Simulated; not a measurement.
**Gd: magnetic orders**

The parent structure is Gd in the hcp (Mg type) structure (space group P6_3/mmc, No. 194; a = 3.648 Å, c = 5.835 Å; ferromagnetic).

Each order is relaxed in cell and atoms; arrows give the starting signs on the magnetic atoms.

Computed with PBE, no spin-orbit coupling.

Notes on the quantities. space group: of the atoms, moments ignored; energy relative to the base: σ→0; to 0.01 eV only: unlike meshes or grids.

```csv
change,shortest interatomic distance,space group,energy relative to the base
base,3.598 Å,P6_3/mmc (No. 194),0.00 eV/atom
non-magnetic,3.366 Å,P6_3/mmc (No. 194),+7.39 eV/atom
"↑↓ start, q = (0, 0, 0), 2 atoms",3.577 Å,P6_3/mmc (No. 194),-0.01 eV/atom
"↑↓↑↓ start, q = (0, 1/2, 0), 4 atoms",3.560 Å,Cmcm (No. 63),+0.01 eV/atom
```

The magnetic state is the one reached from the starting moments; the real material's order can differ, and small cells can't hold many antiferromagnetic ones. The state of the 4f shell was not checked for lower solutions. Whether these cells are dynamically stable was not tested. Spin-polarised in the final run: base, ↑↓ start, q = (0, 0, 0), 2 atoms and ↑↓↑↓ start, q = (0, 1/2, 0), 4 atoms; the other runs are not.
